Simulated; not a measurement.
BeTe: alloy series

The reference is BeTe in the zinc blende structure (space group F-43m, No. 216).

```yaml
crystal:
  lattice:
    - [0.00000, 2.82847, 2.82847]
    - [2.82847, 0.00000, 2.82847]
    - [2.82847, 2.82847, 0.00000]
  atoms:
    - { symbol: Te, position: [0.75000, 0.75000, 0.75000] }
    - { symbol: Be, position: [0.00000, 0.00000, 0.00000] }
```

The other end (x = 1) is SrTe in the zinc blende structure (space group F-43m, No. 216; a hypothetical phase, not in the database extracts checked): 51.65 Å³/atom, gap 3.23 eV; this end may not be an ambient phase.

Sr replaces a fraction x of Be; each row is one arrangement (x, atoms in the cell, starting space group or random), fully relaxed.

All numbers come from plane-wave PAW DFT at the r2SCAN level (unnamed code 500 eV), scalar-relativistic without spin-orbit coupling.

| variant | electron mass | shortest interatomic distance | band gap |
|---|---|---|---|
| base | 2.1 mₑ along k, 0.25 mₑ across (at X) | 4.629 bohr | 2.38 eV |
| x(Sr) = 0.25, 8 atoms, P-43m | 0.37 mₑ (at Γ) | 4.864 bohr | 2.23 eV |
| x(Sr) = 0.333, 6 atoms, I-4m2 | 0.25 mₑ along c, 0.31 mₑ across (at Γ) | ___ | ___ |
| x(Sr) = 0.5, 8 atoms, Pmn2_1 | – | 4.545 bohr | 1.16 eV |
| x(Sr) = 0.5, 8 atoms, R3m | 0.28 mₑ along c, 0.23 mₑ across (at Γ) | 4.576 bohr | ___ |
| x(Sr) = 0.75, 8 atoms, Pmm2 | 0.21 mₑ along a, 0.46 mₑ along b, 0.42 mₑ along c (at Γ) | 4.682 bohr | 2.23 eV |

Problem. Complete the table.

Solution. 
- x(Sr) = 0.333, 6 atoms, I-4m2, shortest interatomic distance: 4.740 bohr
- x(Sr) = 0.333, 6 atoms, I-4m2, band gap: 1.54 eV
- x(Sr) = 0.5, 8 atoms, R3m, band gap: 1.81 eV

Each cell is one ordered arrangement of few atoms, which overstates ordering effects compared with a random alloy. Spin-orbit coupling, missing from the scalar runs, can matter with Te. Masses are band curvatures over ±0.01 Å⁻¹ around the edge. Along k means along the line from Γ to the band edge. Stability against distortions was not tested. Under x(Sr) = 0.5, 8 atoms, Pmn2_1 the cell changed shape so far that it is another structure.
